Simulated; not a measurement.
PBE against PBEsol: HfO2, pressure −1 GPa

The parent structure is HfO2 (space group P4_2/nmc, No. 137; a = 3.605 Å, c = 5.265 Å).

(Cell as relaxed with PBE.)

Levels (PAW, earlier PAW set): PBE (420 eV, no spin-orbit coupling); PBEsol (420 eV, without spin-orbit coupling).

Each level relaxes its own structure.

```csv
base,PBE,PBEsol
volume per atom,11.40 Å³,10.96 Å³
lattice parameter a,3.605 Å,3.568 Å
band gap,4.67 eV,4.57 eV
```

Modification: hydrostatic tension (pressure −1 GPa).

```json
[
 {"quantity": "volume per atom", "PBE": "11.47 Å³", "PBEsol": "11.02 Å³"},
 {"quantity": "electron mass", "PBE": "1.0 mₑ along c, 0.90 mₑ across (at Γ)", "PBEsol": "1.00 mₑ along c, 0.80 mₑ across (at Γ)"},
 {"quantity": "smallest direct gap", "PBE": "4.73 eV", "PBEsol": "4.65 eV"}
]
```

PBE's volume per atom lies 0.456 Å³ above PBEsol's (4.1 %); PBE's smallest direct gap lies 0.08 eV above PBEsol's. Neither level is exact; PBEsol is the comparison here, not a measurement.

With Hf present, leaving out spin-orbit coupling can change the band edges. Load acts through the strain it causes; cell and atoms are relaxed under it. Masses are band curvatures over ±0.01 Å⁻¹ around the edge. No phonon test of stability was made. This is not the structure that HfO2 has at room temperature and ambient pressure.
